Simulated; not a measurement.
The reference is ZnS in the wurtzite structure (space group P6_3mc, No. 186; a = 3.8453 Å, c = 6.3052 Å). Axes: x lies along a and z along c of the hexagonal cell.

Structures relaxed with PBE/PAW, scalar-relativistic without spin-orbit coupling.

Base:

Simulated powder pattern, Co Kα, λ = 1.79026 Å (kinematic, ideal powder, no thermal factors, no anomalous dispersion; the 8 strongest lines at most, above 2 %, up to 2θ = 90°):

| 2θ (°) | I/Imax (%) | hkl |
|---|---|---|
| 31.19 | 91 | (100) |
| 32.99 | 59 | (002) |
| 35.39 | 100 | (101) |
| 46.03 | 35 | (102) |
| 55.49 | 69 | (110) |
| 60.48 | 69 | (103) |
| 66.09 | 46 | (112) |
| 86.61 | 26 | (203) |

After one change:

Simulated powder pattern, Co Kα, λ = 1.79026 Å (kinematic, ideal powder, no thermal factors, no anomalous dispersion; the 8 strongest lines at most, above 2 %, up to 2θ = 90°):

```tsv
2θ (°)	I/Imax (%)
31.20	100
33.01	64
34.89	36
35.40	36
35.93	37
55.50	50
59.47	26
60.51	25
```

Q: Name the change that was made.
A) tensor shear ε_xz = +1.00 %
B) tensor shear ε_xz = +2.00 %
C) tensor shear ε_xz = +1.67 %
D) tensor shear ε_xz = +1.33 %

A: B, tensor shear ε_xz = +2.00 %. Its volume per atom is 20.18 Å³ against 20.18 Å³, and its space group is Cc (No. 9).

The cells carry an imposed strain or load. No phonon test of stability was made.
